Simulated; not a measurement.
**A computed series for SrO: pressure series**

The parent structure is SrO in the rock salt structure (space group Fm-3m, No. 225; a = 5.122 Å).

Cell and atoms are relaxed at each pressure.

The values are results of PBEsol/PAW, no spin-orbit coupling, not measurements.

Computed cases, in order: pressure −2 GPa; pressure −1 GPa; 0 GPa (base); pressure 0.3 GPa; pressure 0.7 GPa; pressure 1.5 GPa; pressure 3 GPa; pressure 5 GPa; pressure 7.5 GPa; pressure 10 GPa.

Question: Between which two neighbouring cases does the gap turn between direct and indirect?

Answer: Between pressure 7.5 GPa (3.14 eV, indirect, Γ → X) and pressure 10 GPa (3.11 eV, direct at X). The whole series: pressure −2 GPa: 3.21 eV, indirect, Γ → X; pressure −1 GPa: 3.20 eV, indirect, Γ → X; 0 GPa (base): 3.20 eV, indirect, Γ → X; pressure 0.3 GPa: 3.19 eV, indirect, Γ → X; pressure 0.7 GPa: 3.19 eV, indirect, Γ → X; pressure 1.5 GPa: 3.19 eV, indirect, Γ → X; pressure 3 GPa: 3.17 eV, indirect, Γ → X; pressure 5 GPa: 3.16 eV, indirect, Γ → X; pressure 7.5 GPa: 3.14 eV, indirect, Γ → X; pressure 10 GPa: 3.11 eV, direct at X.

Load acts through the strain it causes; cell and atoms are relaxed under it. No phonon test of stability was made. Competing high-pressure phases were not computed.
